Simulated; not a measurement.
An unnamed-code run: WC with a change (C → B); PBE (unnamed code), no spin-orbit coupling.

Input:

Unnamed-code input:
```yaml
crystal:
  lattice:
    - [2.9728567009, 0, 0]
    - [-1.4864283504, 2.5745694248, 0]
    - [0, 0, 3.0137888904]
  atoms:
    - { symbol: W, position: [0, 0, 0] }
    - { symbol: B, position: [0.6666666667, 0.3333333333, 0.5] }
basis: { ecutwfc: 420, ecutrho_ratio: 4, xc_grid: 2, fft_grid_basis: typed }
kpoints: { mp_grid: { grid: [18, 18, 15] } }
hamiltonian:
  xc: pbe
  dispersion: none
  pseudopotentials: { kind: paw }
scf: { occupations: { method: fermi_dirac, width: 0.05 }, convergence: { dr2_threshold: 0.0000000002 } }
output: { forces: true, stress: true }
checkpoint: { write: state.ck, write_every: 1000 }
```

Output:

```
WARN dft: RAYON_NUM_THREADS=2 ignored (pool sized by the plan → 2); use --threads N
Pseudopotentials: kind: paw
Pseudopotential: W, paw, valence charge 14
Pseudopotential: B, paw, valence charge 3
Functional definition: PBE
Crystal: 2 atoms, lattice volume = 23.067 Å³
Basis set: ecut = 420 eV, 407 PW (Γ), exchange–correlation on 40×40×48 points (8 copies of the dense FFT grid, shifted against one another)
Bands: 13, of which v1, the nominal top of the filled ones, is band 9 counted from 1 (8 counted from 0)
Symmetry: 12 space group operations
Space group: P-6m2 (ITA 187), of the structure as read, at distance tolerance 2.8e-5 Å
k-points: 296 of 4860 (time reversal used)
Initial density: superposition of atomic densities (neutral atoms: chi_scale 0, normalization atom), corrected by the library's trained network
Initial wavefunctions: pseudopotential atomic-orbital guess
Eigensolver: davidson
Functional: x = pbe(κ = 0.804, μ = 0.2195149727645171), c = pbe(β = 0.06672455060314922)
SCF iter   1: F=—  HF=-10540.581929 eV  |F-HF|=—  |Δ(HF+E_count)|=         —  Δρ=7.93e-3  dr2=8.58e-3  ethr=1.77e-3  ⟨swp⟩=5.7  Hψ=19393  notcnv=0
all-band conjugate gradients solve this SCF's bands
preconditioner: auto → none
SCF iter   2: F=—  HF=-10540.582113 eV  |F-HF|=—  |Δ(HF+E_count)|=   1.84e-4  Δρ=4.59e-3  dr2=3.22e-3  ethr=5.05e-5  ⟨swp⟩=1.3  Hψ=6407  notcnv=0
SCF iter   3: F=—  HF=-10540.581966 eV  |F-HF|=—  |Δ(HF+E_count)|=   1.47e-4  Δρ=3.27e-4  dr2=3.03e-5  ethr=1.89e-5  ⟨swp⟩=2.2  Hψ=4987  notcnv=0  defer=4
SCF iter   4: F=—  HF=-10540.581954 eV  |F-HF|=—  |Δ(HF+E_count)|=   1.12e-5  Δρ=8.58e-5  dr2=1.06e-6  ethr=1.78e-7  ⟨swp⟩=2.2  Hψ=5817  notcnv=0  defer=4
SCF iter   5: F=—  HF=-10540.581957 eV  |F-HF|=—  |Δ(HF+E_count)|=   2.27e-6  Δρ=3.01e-5  dr2=1.15e-7  ethr=6.25e-9  ⟨swp⟩=2.3  Hψ=5449  notcnv=0  defer=4
SCF iter   6: F=—  HF=-10540.581957 eV  |F-HF|=—  |Δ(HF+E_count)|=   1.17e-9  Δρ=7.84e-6  dr2=1.04e-8  ethr=6.76e-10  ⟨swp⟩=2.6  Hψ=6428  notcnv=0  defer=4
SCF iter   7: F=—  HF=-10540.581957 eV  |F-HF|=—  |Δ(HF+E_count)|=   2.00e-9  Δρ=1.54e-6  dr2=4.21e-10  ethr=6.13e-11  ⟨swp⟩=2.4  Hψ=5641  notcnv=0  defer=4
SCF iter   8: F=-10540.581957 eV  HF=-10540.581957 eV  |F-HF|=1.82e-12  |Δ(HF+E_count)|=  1.04e-10  Δρ=1.34e-7  dr2=3.33e-12  ethr=1.18e-12  ⟨swp⟩=4.8  Hψ=12799  notcnv=0
SCF 1 converged in 8 iterations: F = -10540.581957 eV  dr2 = 3.33e-12
SCF converged after 8 iterations
Free energy (F): -10540.581957 eV
Harris-Foulkes:  -10540.581957 eV  (|F-HF|=1.82e-12)
Internal energy: -10540.569638 eV  (E = F + TS)
E sigma→0 (E₀):  -10540.575797 eV
Entropy (-TS):   -0.012319 eV (-6.159 meV/atom)
Fermi energy:    17.554973 eV
--- Per-component energies (eV) ---
  E_band       = -103.240810
  E_kinetic    = 498.057226
  E_local      = -746.449805  (includes V_loc(G=0)·N_el)
  E_nonlocal   = 12.131864
  E_hartree    = 268.792449
  E_xc         = -299.058643
  E_vxc        = -276.924181  (∫ρ·V_xc dr)
  E_paw        = -8641.004050  (= ΣΔE_a)
  E_vpaw       = -127.640763  (= ΣTr[D̂ρ^β])
  E_aug_tail   = -0.000073  (compensation charges beyond the density's cutoff)
  E_ewald      = -1633.038606
  E_smearing   = -0.012319  (= −TS)
  E_closure    = 0.000000  (closes the sum)
  Σ components = -10540.581957   (vs F -10540.581957, Δ=0.00e0)
  [band-id]    e_kinetic+e_local+e_nonlocal+2·e_hartree+e_vxc+e_vpaw+e_augmentation_tail = -103.240834   (vs E_band -103.240810, Δ=-2.30e-5)
--- Forces (eV/Å), atoms counted from 1 ---
  atom   1  W      0.00000000     0.00000000     0.00000000
  atom   2  B      0.00000000     0.00000000     0.00000000
  max |Σ_I F_I| component: 2.96e-16 eV/Å
--- Stress (GPa, compression-positive) ---
       -0.004200       0.000000       0.000000
        0.000000      -0.004200       0.000000
        0.000000       0.000000      -0.004683
  P = ⅓ Tr σ = -0.0044 GPa (-0.044 kbar)
  The stress holds the Pulay correction. Without it, at fixed plane waves, as pw.x and ABINIT print it: P = -0.1456 GPa
  The stress includes an estimate of the error left by incomplete SCF convergence (largest component 0.0001 GPa).
--- Band table ---
  band table: none
```

Swap products start from the parent's structure and symmetry; they can be hypothetical, and stability was not tested. No spin polarisation for WB (odd electron count).
